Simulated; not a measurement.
Consider CdO in the rock salt structure (space group Fm-3m, No. 225).

```
CdO
1.0
    0.00000     2.35411     2.35411
    2.35411     0.00000     2.35411
    2.35411     2.35411     0.00000
O Cd
1 1
Direct
  0.00000   0.00000   0.00000
  0.50000   0.50000   0.50000
```

The values are results of r2SCAN, no SOC, earlier PAW set, not measurements.

For the base:

| Property | Result |
|---|---|
| Volume per atom | 13.05 Å³ |

Now apply this change: a negative pressure, −1 GPa.

Task: What happens to the volume per atom?

Result: The volume per atom increases by 0.09 Å³ to 13.14 Å³.

Load acts through the strain it causes; cell and atoms are relaxed under it. Whether these cells are dynamically stable was not tested.
